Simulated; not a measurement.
Start from MgSe in the rock salt structure (space group Fm-3m, No. 225; a = 5.391 Å). Axes: x, y, z lie along the cube axes.

Structures relaxed with LDA, without spin-orbit coupling.

Base:

Simulated powder pattern, Cu Kα1, λ = 1.54056 Å (kinematic, ideal powder, no thermal factors, no anomalous dispersion; the 14 strongest lines at most, above 2 %, up to 2θ = 90°):

| 2θ (°) | I/Imax (%) | hkl |
|---|---|---|
| 28.66 | 52 | (111) |
| 33.21 | 100 | (200) |
| 47.67 | 71 | (220) |
| 56.57 | 22 | (311) |
| 59.33 | 24 | (222) |
| 69.71 | 11 | (400) |
| 77.04 | 9.5 | (331) |
| 79.43 | 31 | (420) |
| 88.84 | 24 | (422) |

After one change:

Simulated powder pattern, Cu Kα1, λ = 1.54056 Å (kinematic, ideal powder, no thermal factors, no anomalous dispersion; the 14 strongest lines at most, above 2 %, up to 2θ = 90°):

```tsv
2θ (°)	I/Imax (%)
28.80	79
33.02	52
33.55	100
47.79	72
48.18	35
56.41	12
57.11	22
59.66	37
70.52	11
79.21	16
80.10	15
80.39	15
88.82	12
89.69	24
```

Q: Name the change that was made.
A) biaxial strain −1.00 %, plane normal [001], relaxed out of plane
B) biaxial strain −2.00 %, plane normal [001], relaxed out of plane
C) biaxial strain −0.50 %, plane normal [001], relaxed out of plane
D) biaxial strain +2.00 %, plane normal [001], relaxed out of plane

A: A, biaxial strain −1.00 %, plane normal [001], relaxed out of plane. Its volume per atom is 19.30 Å³ against 19.59 Å³, and its space group is I4/mmm (No. 139).

Whether these cells are dynamically stable was not tested.
